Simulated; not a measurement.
Consider the energy change from cell B to cell A (1 W replaced by Fe, in a slab cell with one atom a plane). Reaction: cell B + Fe (bcc) → cell A + W (bcc). The sign is products less reactants.

Cell A: a stack of composition Fe2W7 built on W (bcc, Im-3m) (100), with 7 atoms on that crystal's sites, 9 atoms, square cell of 3.18 Å (10.1 Å²), symmetry P4mm, 11.9 Å thick under 17 Å of vacuum, in-plane vectors held at the crystal's, which may strain the added film; planes from bottom to top: W × 7 | Fe × 2, its two faces unlike (dipole correction applied); spin state with PBE: parallel moments, net moment 4.5 μB a cell, k-point mesh 15×15×1.
```
Fe2W7
1.0
    3.18370     0.00000     0.00000
    0.00000     3.18370     0.00000
    0.00000     0.00000    28.73482
W Fe
7 2
Cartesian
  0.00000   0.00000   8.24035
  1.59185   1.59185   9.64372
  0.00000   0.00000  11.28644
  1.59185   1.59185  12.84898
  0.00000   0.00000  14.45396
  1.59185   1.59185  16.02578
  0.00000   0.00000  17.62659
  1.59185   1.59185  19.01192
  0.00000   0.00000  20.16892
```

Cell B: a slab of W (bcc, Im-3m) cut along (100), 9 atoms, square cell of 3.18 Å (10.1 Å²), symmetry P4mm, 12.2 Å thick under 17 Å of vacuum, in-plane vectors held at the crystal's; planes from bottom to top: W × 8 | Fe, its two faces unlike (dipole correction applied); added, foreign or displaced atoms, above the top plane: Fe bound to 5 W at 2.53–2.80 Å; spin state with PBE: ferromagnetic within the Fe layer, net moment 1.3 μB a cell (the cell, with one Fe a plane, can't hold the checkerboard antiferromagnetic order that is the ground state of an Fe monolayer on W(100), so the energy of cell B is too high and the reaction energy too low for that ground state), k-point mesh 15×15×1.
```
FeW8
1.0
    3.18370     0.00000     0.00000
    0.00000     3.18370     0.00000
    0.00000     0.00000    28.73482
W Fe
8 1
Direct
  0.00000   0.00000   0.28480
  0.50000   0.50000   0.33387
  0.00000   0.00000   0.39057
  0.50000   0.50000   0.44565
  0.00000   0.00000   0.50075
  0.50000   0.50000   0.55653
  0.00000   0.00000   0.61114
  0.50000   0.50000   0.66827
  0.00000   0.00000   0.70842
```

Reference: W (bcc, Im-3m), 1 atom in the cell, a perfect crystal on lattice vectors that match the other cells'; spin state with PBE: run without spin, k-point mesh 15×15×29 on the run's own vectors.

Reference: Fe (bcc, Im-3m), 1 atom in the cell; spin state with PBE: net moment 2.2 μB a cell, k-point mesh 30×30×30 on the run's own vectors. Conventional cell: a = 2.832 Å, b = 2.832 Å, c = 2.832 Å, α = 90.00°, β = 90.00°, γ = 90.00°.

Computed with an electronic-structure code (plane waves, PAW), the program's default PAW set, cutoff 420 eV. The structures are at rest with PBE, within the held lattices. Neutral cells; Fermi-Dirac smearing of at most 0.10 eV in the solids, energies taken to zero width. A dispersion term (D3(BJ), or D4 for r2SCAN) was computed beside these levels and is taken off wherever the name lacks it. Nuclei at rest; no vibrational terms. The structures are the rest points that the relaxations reached, not proven lowest. Spin-orbit coupling is left out. No search over spin orders was made beyond those shown. Values are for these cell sizes. Cell A has symmetry P4mm and got no random move, so less symmetric positions, which may lie lower, weren't tried. Cell B has symmetry P4mm and got no random move, so less symmetric positions, which may lie lower, weren't tried.

Task: Give the value at the level PBE.

Result: 0.01 eV, for cell B + Fe (bcc) → cell A + W (bcc).

The program is a code for electronic structure.
